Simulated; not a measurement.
O on the 1x1 (110) surface of bcc Mo, one in a 2x1 cell, energies for each (14.1 Å²). Energies are against ½ O2(g), without zero-point or thermal terms; each row is named by its start.

The numbers are results of PBE (plane waves to 420 eV, PAW), not measurements.

Question: Which site binds most strongly?
A) bridge Mo-Mo (span 3.2 Å)
B) bridge Mo-Mo (span 2.7 Å)
C) top Mo
D) hollow Mo-Mo-Mo

Answer: D, hollow Mo-Mo-Mo. Adsorption energies: hollow Mo-Mo-Mo -4.04 eV; bridge Mo-Mo (span 3.2 Å) -3.64 eV; bridge Mo-Mo (span 2.7 Å) -3.15 eV; top Mo -2.69 eV.
